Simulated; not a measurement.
The reference is AlAs in the zinc blende structure (space group F-43m, No. 216; a = 5.7284 Å). Axes: x, y, z lie along the cube axes.

All numbers come from an electronic-structure code, PBE, PAW, cutoff 420 eV, without spin-orbit coupling.

Before the change:

The band gap comes out as 1.50 eV.

One thing is altered: a free-standing slab of 1 layer (2 atoms, 2 a layer) is cut normal to [110], with 15 Å of vacuum and the in-plane cell held at bulk.

Problem. What does the calculation give for the band gap after the change?

Solution. The band gap decreases by 1.395 eV, from 1.50 eV to 0.11 eV.

Problem. What does the calculation give for the gap character after the change?

Solution. The gap character is direct at U.

Stability against distortions was not tested. The zero or small gap of AlAs can change with the level of theory. k-point labels follow each cell's own Brillouin zone.
